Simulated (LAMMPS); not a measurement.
Symmetric tilt boundaries about [001] in Ni (fcc) at 0 K, each the lowest of many starting structures.

Level of theory: classical force field (static), pair style eam/alloy, file NiAlH_jea.eam.alloy, run in LAMMPS.

```
rotation (°)      energy    Σ  excess volume     plane
------------  ----------  ---  -------------  --------
8.8           0.819 J/m²   85         0.29 Å  (13 1 0)
14.3           1.02 J/m²   65         0.26 Å     (810)
15.2           1.04 J/m²  229         0.27 Å  (15 2 0)
16.3           1.06 J/m²   25         0.28 Å     (710)
18.9           1.10 J/m²   37         0.30 Å     (610)
25.1           1.17 J/m²   85         0.36 Å     (920)
26             1.18 J/m²   89         0.36 Å  (13 3 0)
28.1           1.16 J/m²   17         0.38 Å     (410)
31.9           1.19 J/m²   53         0.40 Å     (720)
34.2           1.19 J/m²  185         0.41 Å  (13 4 0)
36.9           1.13 J/m²    5         0.42 Å     (310)
39.3           1.20 J/m²  221         0.43 Å  (14 5 0)
41.1           1.23 J/m²   73         0.43 Å     (830)
42.1           1.24 J/m²   97         0.43 Å  (13 5 0)
43.6           1.24 J/m²   29         0.44 Å     (520)
46.4           1.25 J/m²   29         0.41 Å     (730)
47.9           1.26 J/m²   97         0.42 Å     (940)
48.9           1.26 J/m²   73         0.43 Å  (11 5 0)
49.6           1.26 J/m²  205         0.43 Å  (13 6 0)
53.1           1.18 J/m²    5         0.45 Å     (210)
59.5           1.16 J/m²   65         0.40 Å     (740)
60.5           1.15 J/m²  193         0.40 Å  (12 7 0)
61.9           1.11 J/m²   17         0.39 Å     (530)
63.2           1.11 J/m²  233         0.38 Å  (13 8 0)
64             1.10 J/m²   89         0.38 Å     (850)
64.9           1.09 J/m²   85         0.37 Å  (11 7 0)
```

Caution (row 14.3): the lowest energy was reached by under three starts, so a lower structure may have been missed.
